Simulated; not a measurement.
```
HfSiO4
1.0
   -3.21887     3.26200     2.91156
    3.27871    -3.32064     3.04247
    3.28034     3.38211    -2.97635
O Si Hf
8 2 2
Direct
  0.13361   0.32036   0.81689
  0.61639   0.92964   0.68311
  0.24622   0.93052   0.31507
  0.50378   0.31948   0.18493
  0.68093   0.86530   0.18586
  0.06673   0.75389   0.68320
  0.06907   0.38470   0.31414
  0.68327   0.49611   0.81680
  0.50040   0.50042   0.00395
  0.24960   0.74958   0.49605
  0.75133   0.25121   0.50085
  0.99867   0.99879   0.99915
```

No spin polarisation.

The values are results of PBE, PAW, 420 eV (scalar-relativistic without spin-orbit coupling), not measurements. Γ-centred 6×6×6 mesh, Fermi–Dirac width 0.05 eV.

### Question
Predict the pressure and space group.

### Answer
The pressure (mean of the normal stresses, compression positive) is 5.51 GPa and the space group is P-1 (No. 2).

The cells carry an imposed strain or load. Stability against distortions was not tested. The cell was made from HfSiO4 (space group I4_1/amd, No. 141) by this change: strain tensor (xx, yy, zz, yz, xz, xy) = (−1.30, −0.02, −1.00, −0.98, +1.00, +0.93) %.
